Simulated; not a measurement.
## Al4C3 (R-3m, No. 166)

These are PBEsol (plane waves, PAW) values and carry that method's errors.

Settings: plane-wave cutoff 500 eV, 14×14×14 k mesh, gaussian smearing 0.02 eV, scalar-relativistic PAW data made under PBE.

Cell: relaxed at this level.

```
Item                                                 Result
------------------------------  ---------------------------
volume per atom                               11.48 Å³/atom
equilibrium lattice constant a                      3.338 Å
c axis length                                      24.980 Å
band gap                        1.25 eV (on the SCF k mesh)
```

Computed values are for the static lattice.

The result took about 4 core-minutes (a rough figure).
